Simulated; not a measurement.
## How far PBE and r2SCAN part for CdS, S → W

Consider CdS in the wurtzite structure (space group P6_3mc, No. 186; a = 4.197 Å, c = 6.830 Å).

(Cell as relaxed with PBE.)

Levels (PAW, earlier PAW set): PBE (420 eV, no SOC); r2SCAN (500 eV, no spin-orbit coupling).

Each level relaxes its own structure.

| base | PBE | r2SCAN |
|---|---|---|
| volume per atom | 26.04 Å³ | 25.41 Å³ |
| lattice parameter a | 4.197 Å | 4.164 Å |
| band gap | 1.11 eV | 1.63 eV |

Now apply this change: full substitution S → W, then cell and atoms are relaxed.

```csv
quantity,PBE,r2SCAN
volume per atom,24.92 Å³,___
space group,P6_3/mmc (No. 194),___
band gap,zero,___
```

### Question
What does r2SCAN give?

### Answer

- volume per atom, r2SCAN: 24.29 Å³
- space group, r2SCAN: P6_3/mmc (No. 194)
- band gap, r2SCAN: zero

PBE's volume per atom lies 0.63 Å³ above r2SCAN's (2.6 %); the two agree on the space group and band gap. Neither level is exact; r2SCAN is the comparison here, not a measurement.

With W present, leaving out spin-orbit coupling can change the band edges. Stability against distortions was not tested. As relaxed here, CdW is a hypothetical phase, not in the database extracts checked. The final runs are not spin-polarised.
